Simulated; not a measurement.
```xyz
32
Lattice="-5.5862 5.5861 5.5856 5.5874 -5.5874 5.5880 5.5864 5.5875 -5.5868" Properties=species:S:1:pos:R:3 pbc="T T T"
Zn     5.5603     2.6839    -2.7933
Zn     5.6262     0.0574    -0.0450
Zn     5.6168    -2.7348     2.8486
Zn     2.6972     5.5791    -2.7922
Zn     0.0932    -0.0086    -0.0031
Zn     2.7669     2.7376    -0.0645
Zn     2.7467     0.0615     2.7391
Zn     5.6823     2.7999     2.7971
Zn     2.8155    -2.7891     5.7044
Zn     0.0241     5.5272     0.0486
Zn     0.0425     2.8347     2.7419
Zn     2.7116     5.5947     2.7903
Zn    -0.0204     0.0050     5.5880
Zn     2.7446     2.8574     5.5165
Zn    -2.7207     5.5271     2.8437
Zn    -2.8899     2.7793     5.6040
Se     1.3999    -1.4301     4.1869
S      6.9816     1.3951     1.3969
S      1.3981     4.1919    -1.3639
Se    -1.4242     1.4255     4.1599
S      1.3937     1.4278     1.3641
Se     4.1597     4.1574     1.4019
Se     4.2178     1.3947     4.1926
S     -4.1592     4.1891     4.1892
S     -1.3702     4.1891     1.4244
S      1.3632     6.9527     1.3944
S      1.3625     4.2207     4.1598
Se     4.1868    -4.1940     4.2174
Se     1.4291     1.3955     7.0138
Se     4.1907     4.1921    -4.1885
S      4.1876     1.3668    -1.3942
Se     4.1903    -1.3736     1.3681
```

The mixing enthalpy is taken against the end members in the zinc blende type, relaxed in the same cell and mesh.

Methods: PBE (plane waves to 420 eV, PAW); PBE with spin-orbit coupling (plane waves to 420 eV, PAW). Geometries and values that name no level are of the first. Values not marked SOC have no spin–orbit coupling; PBE gaps are too small against experiment. Its k-point mesh 3×3×3, Fermi–Dirac width 0.01 eV.

Question: Give the composition and order of this alloy cell, and its volume, bond lengths, mixing enthalpy and gap.

Answer: A 32-atom cell of Zn(S,Se) started in the zinc blende structure, site fractions S 0.500, Se 0.500, short-range order -0.08 among the nearest mixed sites of the first mixed sublattice (0 is random, a negative value favours unlike neighbours), space group P1 at the end.
- volume per atom: 21.80 Å³
- Se–Zn bonds (within 1.22 times the sum of covalent radii): 2.468 Å on average, from 2.449 to 2.489 (32)
- S–Zn bonds (within 1.22 times the sum of covalent radii): 2.373 Å on average, from 2.358 to 2.389 (32)
- mixing enthalpy per site of the mixed sublattice: 16 meV
- departure of the mean lattice parameter from Vegard's line: under 0.15 %, inside the noise of the relaxations
- PBE gap over the mesh and listed points off it: 1.49 eV
- PBE+SOC gap over the mesh and listed points off it: 1.41 eV
- gap bowing from this cell (PBE): 0.4 eV
